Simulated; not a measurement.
CaO under load (space group I4/mmm), the program with r2SCAN, rigid bands. Condition of this run: uniaxial stress along [001] of 2.2 GPa (compression positive) (the target of the relaxation). Band gap 4.14 eV, N_c = 1.81e19 cm⁻³ and N_v = 8.16e19 cm⁻³ at 300 K, conductivity masses along y (a = (0.00, 2.39, 2.36) Å; b = (2.39, 0.00, 2.36) Å; c = (2.39, 2.39, 0.00) Å) of 0.482 mₑ (electrons) and 1.90 mₑ (holes).

Find the intrinsic carrier density and the intrinsic Fermi level.

n_i = √(N_c N_v) exp(−E_g/2k_BT) = 3.84e19 × exp(−80.07) = 6.5e-16 cm⁻³. The level lies (k_BT/2) ln(N_v/N_c) = 19 meV from mid-gap (positive towards the conduction band). Each 0.1 eV added to the gap lowers n_i by a factor of 6.9.

A film of it is 8 nm thick, with its normal along the direction named. Estimate the confinement energies in an infinite well.

ħ²π²/(2m t²) = 0.376 eV·nm²/(m/mₑ × t²) gives 12.2 meV for electrons and 3.09 meV for holes, so the gap would widen to about 4.16 eV. Finite barriers and nonparabolic bands lower this, and with several valleys or bands the heaviest mass along the normal sets the lowest level, not this average.

What thermal injection velocity √(2k_BT/πm) limits a ballistic channel along the direction named?

7.75e6 cm/s for electrons and 3.90e6 cm/s for holes, a ratio of √(m_h/m_e) = 1.99, for dilute carriers.

Rigid bands with the computed gap; masses take one relaxation time for all states. Spin-orbit coupling is left out; where it splits the top of the valence band, N_v and the p-type Seebeck coefficient come out somewhat high without it. Geometry: cell and atoms relaxed with PBEsol.
